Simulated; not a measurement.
RbO2 (I4/mmm, No. 139; structure not from a measured cell) was calculated with PBE-D3(BJ) (PAW).

Run with plane-wave cutoff 500 eV, 14×14×14 k mesh, Fermi–Dirac smearing 0.05 eV, spin-polarised start, scalar-relativistic PAW data made under PBE.

Computed at the level's own relaxed cell.

**Question.** Predict the equilibrium volume per atom, equilibrium lattice constant a and c axis length.

**Answer.** 
* **equilibrium volume per atom**: 19.85 Å³/atom
* **equilibrium lattice constant a**: 4.135 Å
* **c axis length**: 6.965 Å

Note: the magnetic order was assumed, not searched for or taken from measurement; the relaxation could not lower the start's symmetry, so the cell can be a saddle point above a distorted one.

Static lattice: no zero-point or thermal effects.
